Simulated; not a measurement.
Defect: interstitial H in K2GeF6 (P-3m1), charge state +1. Calculation: PBE, PAW (plane waves to 420 eV).

Cell of 72 host sites held at the relaxed PBE lattice; the Γ point alone; Fermi-Dirac width 0.01 eV, spin-restricted; finite-size errors left in. Energies are static. The charge state is imposed; whether it is stable for some Fermi level was not computed. Sites that were not tried may lie lower.

Barriers: single points on a 2×2×2 k-point mesh shifted by half a step along c at the bands' geometries.

Relaxed starting cell (atoms counted from 1):

```yaml
crystal:
  lattice:
    - [11.51881, 0.00000, 0.00000]
    - [-5.75940, 9.97558, 0.00000]
    - [0.00000, 0.00000, 9.60997]
  atoms:
    - { symbol: K, position: [0.17357, 0.33956, 0.35020] }
    - { symbol: K, position: [0.17358, 0.34643, 0.84375] }
    - { symbol: K, position: [0.17627, 0.82945, 0.35194] }
    - { symbol: K, position: [0.17350, 0.83268, 0.85107] }
    - { symbol: K, position: [0.66294, 0.32822, 0.35767] }
    - { symbol: K, position: [0.66494, 0.33199, 0.86199] }
    - { symbol: K, position: [0.65745, 0.82886, 0.34757] }
    - { symbol: K, position: [0.64161, 0.82650, 0.86449] }
    - { symbol: K, position: [0.34020, 0.17337, 0.15275] }
    - { symbol: K, position: [0.34758, 0.17362, 0.65729] }
    - { symbol: K, position: [0.32838, 0.66244, 0.14392] }
    - { symbol: K, position: [0.33228, 0.66476, 0.63912] }
    - { symbol: K, position: [0.82928, 0.17661, 0.14946] }
    - { symbol: K, position: [0.83267, 0.17308, 0.65089] }
    - { symbol: K, position: [0.82859, 0.65616, 0.15353] }
    - { symbol: K, position: [0.82691, 0.64148, 0.63704] }
    - { symbol: Ge, position: [0.00090, 0.01322, 0.00702] }
    - { symbol: Ge, position: [0.01371, 0.00086, 0.50052] }
    - { symbol: Ge, position: [0.00007, 0.50292, 0.98984] }
    - { symbol: Ge, position: [0.00203, 0.49663, 0.48873] }
    - { symbol: Ge, position: [0.49678, 0.00170, 0.01187] }
    - { symbol: Ge, position: [0.50336, 0.99973, 0.51055] }
    - { symbol: Ge, position: [0.49975, 0.50059, 0.00079] }
    - { symbol: Ge, position: [0.50129, 0.49990, 0.49974] }
    - { symbol: F, position: [0.42437, 0.07484, 0.40632] }
    - { symbol: F, position: [0.42120, 0.07815, 0.90422] }
    - { symbol: F, position: [0.42546, 0.57604, 0.39238] }
    - { symbol: F, position: [0.42234, 0.57621, 0.89368] }
    - { symbol: F, position: [0.91130, 0.05878, 0.41817] }
    - { symbol: F, position: [0.92980, 0.09236, 0.90032] }
    - { symbol: F, position: [0.92478, 0.57225, 0.38248] }
    - { symbol: F, position: [0.92499, 0.58245, 0.88529] }
    - { symbol: F, position: [0.07510, 0.42396, 0.09410] }
    - { symbol: F, position: [0.07844, 0.42093, 0.59629] }
    - { symbol: F, position: [0.05899, 0.91106, 0.08972] }
    - { symbol: F, position: [0.09345, 0.93002, 0.60677] }
    - { symbol: F, position: [0.57599, 0.42476, 0.10808] }
    - { symbol: F, position: [0.57682, 0.42240, 0.60685] }
    - { symbol: F, position: [0.57235, 0.92442, 0.11809] }
    - { symbol: F, position: [0.58301, 0.92484, 0.61516] }
    - { symbol: F, position: [0.42207, 0.34611, 0.39458] }
    - { symbol: F, position: [0.42705, 0.35035, 0.89122] }
    - { symbol: F, position: [0.42660, 0.84744, 0.40305] }
    - { symbol: F, position: [0.41911, 0.84893, 0.90519] }
    - { symbol: F, position: [0.92760, 0.34488, 0.38110] }
    - { symbol: F, position: [0.92197, 0.35251, 0.88033] }
    - { symbol: F, position: [0.91776, 0.84029, 0.41491] }
    - { symbol: F, position: [0.92632, 0.86879, 0.85733] }
    - { symbol: F, position: [0.06598, 0.14739, 0.13140] }
    - { symbol: F, position: [0.09196, 0.15318, 0.60310] }
    - { symbol: F, position: [0.07740, 0.65346, 0.09937] }
    - { symbol: F, position: [0.07667, 0.64854, 0.59618] }
    - { symbol: F, position: [0.57429, 0.15434, 0.11853] }
    - { symbol: F, position: [0.57965, 0.15165, 0.61849] }
    - { symbol: F, position: [0.57210, 0.65179, 0.10966] }
    - { symbol: F, position: [0.58159, 0.65350, 0.60461] }
    - { symbol: F, position: [0.14827, 0.06705, 0.37647] }
    - { symbol: F, position: [0.15342, 0.09182, 0.90503] }
    - { symbol: F, position: [0.15466, 0.57414, 0.38209] }
    - { symbol: F, position: [0.15184, 0.57915, 0.88179] }
    - { symbol: F, position: [0.65383, 0.07711, 0.40092] }
    - { symbol: F, position: [0.64873, 0.07637, 0.90442] }
    - { symbol: F, position: [0.65251, 0.57223, 0.39085] }
    - { symbol: F, position: [0.65346, 0.58096, 0.89599] }
    - { symbol: F, position: [0.34601, 0.42121, 0.10592] }
    - { symbol: F, position: [0.35087, 0.42700, 0.60906] }
    - { symbol: F, position: [0.34497, 0.92732, 0.11941] }
    - { symbol: F, position: [0.35305, 0.92178, 0.62014] }
    - { symbol: F, position: [0.84773, 0.42623, 0.09738] }
    - { symbol: F, position: [0.84925, 0.41891, 0.59538] }
    - { symbol: F, position: [0.83995, 0.91640, 0.09175] }
    - { symbol: F, position: [0.86969, 0.92555, 0.65005] }
    - { symbol: H, position: [0.90639, 0.90537, 0.75399] }
```
Cell charge +1.

End state 1 differs by these moves (Å; atoms that move under 0.15 Å are left out):

```tsv
atom	element	Δx	Δy	Δz
4	K	0.15	-0.06	0.13
8	K	0.15	0.06	-0.13
16	K	-0.16	0.00	0.00
18	Ge	-0.33	0.00	0.00
29	F	0.02	0.08	-0.40
34	F	-0.08	0.06	0.12
35	F	0.15	0.05	0.02
36	F	-0.43	-0.04	0.42
40	F	-0.17	-0.03	0.05
48	F	0.17	0.00	0.00
49	F	0.16	0.00	0.00
50	F	-0.37	0.00	0.00
57	F	0.02	-0.08	0.40
66	F	-0.08	-0.06	-0.12
68	F	-0.17	0.03	-0.05
71	F	0.15	-0.05	-0.02
72	F	-0.43	0.04	-0.42
73	H	1.05	0.00	0.00
```

### Question
Predict the forward and backward barriers to end state 1 from PBE, PAW.

### Answer
forward 0.23 eV, backward 0.23 eV; at the saddle point atom 73 has neighbours F at 0.98, 2 F at 1.79 Å. The saddle point's order was not checked, and it lies on a symmetry element of the cell, where a band can be held.
